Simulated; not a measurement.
A structure of (SrO)6/(BaO)6 rock salt (001) superlattice on SrO +2.0% off equilibrium:

```xyz
24
Lattice="3.7471 0.0000 0.0000 0.0000 3.7471 0.0000 0.0000 0.0000 32.8242" Properties=species:S:1:pos:R:3 pbc="T T T"
Sr     0.0000     0.0000     0.0000
O      1.8735     1.8735     0.0000
Sr     1.8735     1.8735     2.5613
O      0.0000     0.0000     2.5613
Sr     0.0000     0.0000     5.1225
O      1.8735     1.8735     5.1225
Sr     1.8735     1.8735     7.6838
O      0.0000     0.0000     7.6838
Sr     0.0000     0.0000    10.2450
O      1.8735     1.8735    10.2450
Sr     1.8735     1.8735    12.8063
O      0.0000     0.0000    12.8063
Ba     0.0000     0.0000    15.5416
O      1.8735     1.8735    15.5416
Ba     1.8735     1.8735    18.4511
O      0.0000     0.0000    18.4511
Ba     0.0000     0.0000    21.3605
O      1.8735     1.8735    21.3605
Ba     1.8735     1.8735    24.2700
O      0.0000     0.0000    24.2700
Ba     0.0000     0.0000    27.1794
O      1.8735     1.8735    27.1794
Ba     1.8735     1.8735    30.0888
O      0.0000     0.0000    30.0888
```

Calculation: PBE (plane waves to 420 eV, PAW). Scalar-relativistic, without spin–orbit coupling. Its k-point mesh 6×6×1, Fermi–Dirac width 0.01 eV.

Problem. What forces act on the atoms (eV/Å, in the order given), and what is the pressure?

Solution. 
```csv
atom,Fx,Fy,Fz
Sr1,0.000,0.000,-0.189
O2,0.000,0.000,0.211
Sr3,0.000,0.000,-0.019
O4,0.000,0.000,-0.059
Sr5,0.000,0.000,0.001
O6,0.000,0.000,0.009
Sr7,0.000,0.000,-0.001
O8,0.000,0.000,-0.009
Sr9,0.000,0.000,0.019
O10,0.000,0.000,0.059
Sr11,0.000,0.000,0.189
O12,0.000,0.000,-0.211
Ba13,0.000,0.000,0.215
O14,0.000,0.000,-0.284
Ba15,0.000,0.000,0.008
O16,0.000,0.000,0.047
Ba17,0.000,0.000,0.000
O18,0.000,0.000,-0.007
Ba19,0.000,0.000,0.000
O20,0.000,0.000,0.007
Ba21,0.000,0.000,-0.008
O22,0.000,0.000,-0.047
Ba23,0.000,0.000,-0.215
O24,0.000,0.000,0.284
```

Pressure: 2.28 GPa.
